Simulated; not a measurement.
**MgTe (P6₃/mmc, No. 194; start mp-1017510; NiAs type, a phase made in experiment under pressure): properties by level of theory**

```csv
level (code),lattice parameter a (Å),lattice parameter c (Å),cohesive energy (eV/atom)
LDA,4.137,6.743,3.39
PBE,4.232,6.883,2.79
PBE-D3(BJ),4.158,6.780,3.18
```

Caveats: the relaxation could not lower the start's symmetry, so the cell can be a saddle point above a distorted one (LDA, PBE, PBE-D3(BJ)). The program's density-functional and Hartree–Fock values are scalar-relativistic unless marked +SOC, with PAW data made under PBE.

The computed numbers hold no vibrational or temperature effects.

A start named mp-… is a Materials Project structure.

The program is a quantum-chemistry and plane-wave code.
